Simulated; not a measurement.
**Phonon-limited transport in Re (P6_3/mmc)**

Input:

```
CELL_PARAMETERS angstrom
      2.73624     0.00000     0.00000
     -1.36812     2.36965     0.00000
      0.00000     0.00000     4.42208
ATOMIC_POSITIONS crystal
  Re 0.33333 0.66667 0.25000
  Re 0.66667 0.33333 0.75000
```

Method: LDA, DFPT electron-phonon coupling, linearised Boltzmann equation (plane waves, PAW, scalar-relativistic). Condition of this run: functional LDA. How the cell was made: relaxed with this functional, without spin-orbit coupling.

The resistivity at 300 K is 13.3 (x), 13.3 (y), 9.4 (z) μΩ·cm and the resistivity at 77 K comes out as 1.88 (x), 1.88 (y), 1.36 (z) μΩ·cm. The electron mean free path at 300 K (weighted by the current that each state carries) is 5.6 (x), 5.6 (y), 5.8 (z) nm, the resistivity times mean free path for one path shared by all states (from the Fermi surface's area) is 6.6 (x), 6.6 (y), 4.4 (z) ×10⁻¹⁶ Ω·m² and the electron-phonon coupling λ is 0.68. The transport coupling λ_tr is 0.62 (x), 0.62 (y), 0.70 (z). The logarithmic mean phonon energy comes out as 15.6 meV and the density of states at the Fermi level is 0.72 states/(eV·spin·cell). The drude plasma energy is 7.3 (x), 7.3 (y), 9.1 (z) eV.

A metal at this level (no band gap). Only scattering by harmonic phonons is included (no impurities, grain boundaries, electron-electron scattering or thermal expansion). Spin-orbit coupling is left out, which matters with elements this heavy. The self-energy correction of the phonons between q points moved λ by about 4 %. Halving the electron mesh (36x36x20) moves the resistivity by up to 4 % at 300 K, the mean free path by up to 5 %, the coupling by up to 3 %. Smearing 0.20 eV; phonons on a 6x6x3 q mesh, which this run doesn't test and which matters most at low temperature.
